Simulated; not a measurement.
Consider a (0001) superlattice of 2 layers of CdO and 10 of ZnS (both in the wurtzite type), in-plane lattice that of CdO; the cell holds Cd2O2Zn10S10 (CdO and ZnS held in this type, which need not be the stable form).

Method: PBE (plane waves to 420 eV, PAW). No spin–orbit coupling; PBE gaps are too small against experiment. Its k-point mesh 12×12×1, Fermi–Dirac width 0.01 eV.

### Question
Predict its period and gap.

### Answer
```
Quantity                                                                                                                  Result
----------------------------------------------------------------------  --------------------------------------------------------
period                                                                                                                   38.39 Å
in-plane lattice vector                                                                                                  3.670 Å
strain of bulk ZnS held on this lattice, in plane and along the normal                                     -4.55 %, then +2.76 %
PBE gap of the superlattice over the mesh and listed points off it      under 0.05 eV, a closing that PBE's small gaps can cause
```
